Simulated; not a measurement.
CoSn (P6/mmm, No. 191) was calculated with PBEsol (PAW).

Numerical settings: plane-wave cutoff 520 eV, 12×12×16 k mesh (along the axes of the cell as run), Fermi–Dirac smearing of width 0.041 eV, no spin polarisation, scalar-relativistic PAW data made under PBE.

Computed at the level's own relaxed cell.

```
CELL_PARAMETERS angstrom
      5.21857     0.00000     0.00000
     -2.60928     4.51941     0.00000
      0.00000     0.00000     4.17057
ATOMIC_POSITIONS crystal
  Co 0.00000 0.50000 0.00000
  Co 0.50000 0.00000 0.00000
  Co 0.50000 0.50000 0.00000
  Sn 0.00000 0.00000 0.00000
  Sn 0.66667 0.33333 0.50000
  Sn 0.33333 0.66667 0.50000
```

Q: Give the elastic tensor (Voigt notation, GPa, ions relaxed, in the Cartesian axes of the cell as printed).

A: 
```
  254.7   109.7    73.5     0.0     0.0     0.0
  109.7   254.7    73.5     0.0     0.0     0.0
   73.5    73.5   288.7     0.0     0.0     0.0
    0.0     0.0     0.0    78.5     0.0     0.0
    0.0     0.0     0.0     0.0    78.5     0.0
    0.0     0.0     0.0     0.0     0.0    72.5
```

The computed numbers hold no vibrational or temperature effects.
